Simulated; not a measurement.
Consider a 16-atom cell of (Cd,Mg)Se started in the wurtzite structure, site fractions Cd 0.500, Mg 0.500, short-range order -0.17 among the nearest mixed sites of the first mixed sublattice (0 is random, a negative value favours unlike neighbours), space group P1 at the end. Its start:

```xyz
16
Lattice="8.6616 -0.0001 -0.0002 -0.0001 7.5023 0.0001 -0.0002 0.0001 7.0761" Properties=species:S:1:pos:R:3 pbc="T T T"
Mg    -0.0324     2.5186     0.0338
Cd     4.3554     2.4845     0.0263
Cd     2.1393     6.2389     0.0236
Cd     6.5224     6.2675     0.0382
Cd     2.1404     1.2626     3.5053
Mg     6.5290     1.2445     3.5367
Mg     4.3596     5.0122     3.5139
Mg    -0.0302     4.9776     3.5326
Se    -0.0501     2.5290     2.6327
Se     4.3832     2.5176     2.7023
Se     2.1557     6.1940     2.7029
Se     6.5093     6.2656     2.7041
Se     2.1092     1.2852     6.2091
Se     6.5477     1.2698     6.1481
Se     4.3407     5.0088     6.1322
Se    -0.0115     4.9422     6.1473
```

The mixing enthalpy is taken against the end members in the wurtzite type (which need not be the stable form of MgSe), relaxed in the same cell and mesh.

All values below come from PBE (plane waves to 420 eV, PAW). Spin–orbit coupling is left out; PBE gaps are too small against experiment. Its k-point mesh 3×4×4, Fermi–Dirac width 0.01 eV.

```tsv
end member	weight	volume per atom (Å³)
CdSe	0.500	29.76
MgSe	0.500	26.96
```

Predict the alloy's volume, bond lengths, mixing enthalpy and gap.

The volume per atom comes out as 28.31 Å³ and the Mg–Se bonds (within 1.22 times the sum of covalent radii) is 2.601 Å on average, from 2.589 to 2.608 (16). The Cd–Se bonds (within 1.22 times the sum of covalent radii) is 2.679 Å on average, from 2.670 to 2.691 (16) and the mixing enthalpy per site of the mixed sublattice comes out as 7 meV. The departure of the mean lattice parameter from Vegard's line comes out as under 0.15 %, inside the noise of the relaxations and the PBE gap over the mesh and listed points off it is 1.45 eV.
